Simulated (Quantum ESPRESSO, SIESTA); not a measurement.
Pressure against volume in rutile-structure ZnF2 (space group 136) (SIESTA, LDA)

```
ZnF2
1.0
    4.43416     0.00000     0.00000
    0.00000     4.43416     0.00000
    0.00000     0.00000     2.95296
Zn F
2 4
Direct
  0.00000   0.00000   0.00000
  0.50000   0.50000   0.50000
  0.30300   0.30300   0.00000
  0.80300   0.19700   0.50000
  0.19700   0.80300   0.50000
  0.69700   0.69700   0.00000
```

Computed with LDA PW92, numerical atomic orbitals DZP, PseudoDojo LDA standard norm-conserving potentials (rewritten from UPF to PSML) run with SIESTA. Settings: XC.functional = LDA; XC.authors = PW92; potentials = PseudoDojo LDA standard; PAO.BasisSize = DZP; PAO.EnergyShift = 0.005 Ry; MeshCutoff = 390 Ry; kgrid.MonkhorstPack = 8 8 12; OccupationFunction = FD; ElectronicTemperature = 10 meV; MaxSCFIterations = 150; SCF.Mixer.Method = Broyden; SCF.Mixer.Weight = 0.25; SCF.Mixer.History = 6; SCF.DM.Tolerance = 1.0E-05. The cell above is the first row's. The rows scale it uniformly. In all rows fractional positions and the k mesh are held.

| V (Å^3/atom) | P (GPa) |
|---|---|
| 9.6767 | ? |
| 9.8871 | 18.16 |
| 10.0975 | 13.71 |
| 10.3078 | 9.56 |
| 10.5182 | 5.84 |
| 10.7286 | 2.55 |
| 10.9389 | -0.41 |
| 11.1493 | -3.04 |
| 11.3597 | -5.46 |

The 8 complete rows are fitted with a cubic, P against V. With u = V - 10.6, the rows have u = -0.7129, -0.5025, -0.2922, -0.0818, 0.1286, 0.3389, 0.5493, 0.7597. Least squares gives P = 4.542 - 15.9517·u + 4.0952·u² - 0.5226·u³. Residuals (row less fit): -0.025, 0.052, -0.006, -0.035, -0.007, 0.004, 0.031, -0.018; standard error 0.038 (degrees of freedom: 4). The fitted pressure is zero at V0 = 10.91, where dP/dV = -13.58, so B0 = -V0·dP/dV = 148 GPa.

### Question
Estimate the missing P (V = 9.6767); what did the run itself give?

### Answer
u = -0.9233, so P = 4.542 - 15.9517 × (-0.9233) + 4.0952 × (-0.9233)² - 0.5226 × (-0.9233)³ = 23.173 GPa. The calculation gives 23.28 GPa, 0.107 GPa above the prediction (0.4 % of the range of P in the table). The row lies outside the fitted rows, so this is an extrapolation. From the scatter of the fitted rows alone, a prediction at this place has a standard error of 0.102 GPa, so the miss is 1.0 times that.

Carrying the step between the two nearest rows on in a straight line would have given 22.61, off by 0.67; series whose last step already gives the withheld value aren't shown. The reference cell has the volume at which an earlier scan in this program and functional put its minimum by a fit (its basis settings may differ); axis ratios and inner coordinates come from a measured-size cell. The runs keep the symmetry of the cell, so they don't test it for distortions. A plane-wave scan with LDA in the PZ parametrization (Quantum ESPRESSO, GBRV) gives V0 = 11.08 Å^3/atom and B0 = 135 GPa; a Birch-Murnaghan fit to all rows here lies -1.5 % from it in V0 and 10 % in B0; the two differ in basis, potentials and LDA parametrization, and may differ in mesh. Values carry the incompleteness of an atom-centred basis. The shape of the cell and the inner coordinates aren't relaxed, so V0 and B0 belong to this uniform scaling; a relaxed crystal lies no higher in energy and is usually softer (forces reach 0.25 eV/Å in these rows). Cutoffs and mesh are single choices, not tested for convergence of this quantity. Series with a scatter that would blur these digits, or in which a gap closes, are not shown.
